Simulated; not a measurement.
KTaO3, point defects

The reference is a 20-atom supercell of KTaO$_{3}$ in the cubic perovskite structure (space group Pm-3m, No. 221; a = 3.9853 Å) at its relaxed geometry.

One neutral defect a cell, atoms relaxed at fixed cell.

Level of theory: PBEsol, no spin-orbit coupling.

```tsv
change	total moment of the cell	pressure	gap of the supercell
perfect supercell	–	0.0 GPa	2.14 eV
O on a K site (antisite)	3.0 μB	-0.3 GPa	0.88 eV
Li interstitial (started 1.73 Å from the nearest host atom)	0.0 μB	4.1 GPa	zero
Ta on a K site (antisite), symmetric start	2.9 μB	-1.4 GPa	zero
Ta interstitial (started 1.99 Å from the nearest host atom)	2.2 μB	13.4 GPa	zero
Zr on a Ta site	…	…	zero
```

Question: What belongs in the blanks?

Answer: 
- Zr on a Ta site, total moment of the cell: 0.6 μB
- Zr on a Ta site, pressure: 6.8 GPa

The magnetic state is the one reached from the starting moments; the real material's order can differ, and small cells can't hold many antiferromagnetic ones. In so small a cell the defect repeats every few ångströms: this is an ordered compound, not a dilute defect. A case with no gap was solved on a k-mesh chosen for an insulator, which is coarse for it. Defects with a symmetric start kept the site's symmetry and may sit on a saddle; the others started slightly shaken. With Ta present, leaving out spin-orbit coupling can change the band edges. Seeded moments were not kept for Li interstitial (started 1.73 Å from the nearest host atom). No Hubbard U is applied, and correlation can decide whether such a compound is a metal.
